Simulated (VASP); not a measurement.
**Band gap of rock-salt oxides and chalcogenides of divalent metals: r2SCAN against PBE**

VASP (plane waves, PAW); cells keep the symmetry of their structure type. No spin-orbit coupling. PBE gaps are read over mesh and path in cells relaxed at that level, r2SCAN gaps over mesh and path in cells relaxed at that level. The two cells differ, so the slope holds a volume effect too.

Here x stands for PBE gap and y for r2SCAN gap.

| solid | PBE gap (eV) | r2SCAN gap (eV) | cut-off (eV) |
|---|---|---|---|
| PbSe | 0.43 | ? | 520 |
| PbTe | 0.83 | 1.09 | 400 |
| MgSe | 1.75 | 2.45 | 520 |
| SrTe | 1.77 | 2.15 | 520 |
| CaSe | 2.08 | 2.53 | 520 |
| MgS | 2.75 | 3.45 | 520 |
| SrO | 3.28 | 3.75 | 520 |

Taking a straight line for y over the 6 complete rows: With u = x - 2.1, the rows have u = -1.2700, -0.3500, -0.3300, -0.0200, 0.6500, 1.1800. Means: u -0.023333, y 2.570. About the means, the sum of products is 4.0254 and the sum of squares of u is 3.6563; the slope is their ratio. Least squares gives y = 2.596 + 1.1009·u. Residuals (row less fit): -0.108, 0.239, -0.083, -0.044, 0.138, -0.145; standard error 0.172 (degrees of freedom: 4). The slope is 1.10 with a standard error of 0.090.

**Question.** Estimate the missing y (x = 0.43); what did the run itself give?

**Answer.** u = -1.6700, so y = 2.596 + 1.1009 × (-1.6700) = 0.757 eV. The calculation gives 0.67 eV, 0.087 eV below the prediction (2.8 % of the range of y in the table). The row lies outside the fitted rows, so this is an extrapolation. From the scatter of the fitted rows alone, a prediction at this place has a standard error of 0.237 eV, so the miss is 0.4 times that.

Spin-orbit coupling is left out, which can shift this property for PbSe, PbTe, MgSe, SrTe, CaSe. Left out of the series because the gap is closed or under 0.1 eV at PBE or r2SCAN: SnTe. The rows are a random draw from the solids of this series computed here; series whose standard error about the line passes 12 to 30 % of the range of y, or with no trend, aren't shown in this form.
